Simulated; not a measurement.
Start from ZrSe$_{2}$ in the CdI2 type structure (space group P-3m1, No. 164; a = 3.660 Å, c = 5.841 Å; layered, stacked along the Cartesian z axis; relaxed with 0.1 eV smearing). Axes: x lies along a and z along c of the hexagonal cell.

Method: PBEsol-D3(BJ) (plane waves to 420 eV, PAW, no spin-orbit coupling), earlier PAW set.

For the base:

```
Quantity                        Result
-----------------------------  -------
Shortest interatomic distance  2.656 Å
Pressure                       0.0 GPa
```

Perturbation: uniaxial strain ε_yy = −4.71 %, all other strain components held at zero; the atoms relax in the strained cell.

**Question.** What happens to the largest internal atomic displacement?

**Answer.** The largest internal atomic displacement is 0.047 Å.

**Question.** Estimate the effect on the shortest interatomic distance.

**Answer.** The shortest interatomic distance shrinks by 0.0322 Å to 2.623 Å.

**Question.** How does this affect the pressure?

**Answer.** The pressure (mean of the normal stresses, compression positive) goes from zero to 2.7 GPa.

Stability against distortions was not tested. All final runs are without spin polarisation.

The program is an electronic-structure code.
